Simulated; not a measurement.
Start of a relaxation of (Zn,Mg)(S,Se) alloy cell Mg5Zn3S5Se3 (zinc blende start), prepared with a machine-learned potential:

```
CELL_PARAMETERS angstrom
     -5.71753     5.71685     5.71766
      5.71656    -5.71707     5.71691
      5.71794     5.71748    -5.71788
ATOMIC_POSITIONS crystal
  Zn 0.00073 0.25283 0.76099
  Mg 0.98474 0.49612 0.48702
  Mg 0.98814 0.73538 0.24674
  Mg 0.24183 0.00672 0.75369
  Mg 0.00358 0.01306 0.00143
  Mg 0.25260 0.25284 0.49033
  Zn 0.25432 0.50221 0.24958
  Mg 0.51183 0.75934 0.74546
  Mg 0.26124 0.74729 0.01523
  Zn 0.51229 0.00113 0.49948
  Zn 0.49921 0.25231 0.26212
  Zn 0.74935 0.48504 0.73856
  Zn 0.49700 0.50612 0.00945
  Mg 0.74360 0.74719 0.49767
  Mg 0.73670 0.98967 0.24146
  Mg 0.75969 0.25257 0.99656
  S  0.24852 0.49129 0.00323
  Se 0.24997 0.74859 0.75141
  Se 0.26036 0.99746 0.49680
  Se 0.50598 0.26119 0.01641
  S  0.25801 0.26172 0.24785
  Se 0.51110 0.50182 0.76108
  S  0.49302 0.74976 0.48727
  S  0.75238 0.00402 0.00227
  S  0.50054 0.00976 0.25879
  S  0.75179 0.24596 0.74235
  S  0.73947 0.49452 0.49855
  Se 0.99107 0.74187 0.98928
  S  0.74135 0.74352 0.24642
  S  0.99111 0.00515 0.74629
  Se 0.99740 0.24759 0.50865
  S  0.01110 0.49596 0.24757
```

The numbers are results of PBE (plane waves to 420 eV, PAW), not measurements. Scalar-relativistic, without spin–orbit coupling. Its k-point mesh 3×3×3, Fermi–Dirac width 0.01 eV.

Held fixed: nothing of the cell; free forces relaxed under 0.03 eV/Å.

What does it relax into, and how much energy is released?

The energy falls by 0.037 eV, and the end has space group P1.

```
CELL_PARAMETERS angstrom
     -5.72109     5.69749     5.72087
      5.70355    -5.70096     5.70680
      5.72568     5.70555    -5.72434
ATOMIC_POSITIONS crystal
  Zn 0.00118 0.25244 0.75860
  Mg 0.98780 0.49537 0.49030
  Mg 0.98774 0.73538 0.24426
  Mg 0.24310 0.00833 0.75442
  Mg 0.00396 0.01167 0.00154
  Mg 0.25479 0.25359 0.49376
  Zn 0.25452 0.50277 0.25008
  Mg 0.50884 0.75918 0.74518
  Mg 0.25802 0.74736 0.01228
  Zn 0.51043 0.00152 0.49874
  Zn 0.49980 0.25245 0.26191
  Zn 0.74921 0.48622 0.74004
  Zn 0.49674 0.50372 0.00905
  Mg 0.74313 0.74693 0.49746
  Mg 0.73855 0.99100 0.24159
  Mg 0.75865 0.25214 0.99571
  S  0.24894 0.49116 0.00332
  Se 0.24968 0.75075 0.75191
  Se 0.25693 0.99653 0.49641
  Se 0.50738 0.25993 0.01623
  S  0.25861 0.26196 0.24985
  Se 0.51105 0.50388 0.76152
  S  0.49378 0.75106 0.48815
  S  0.75308 0.00419 0.00122
  S  0.50041 0.00867 0.25821
  S  0.75230 0.24609 0.74134
  S  0.74028 0.49442 0.49991
  Se 0.99220 0.74275 0.99039
  S  0.74035 0.74281 0.24634
  S  0.99096 0.00487 0.74691
  Se 0.99804 0.24567 0.50548
  S  0.00954 0.49520 0.24789
```
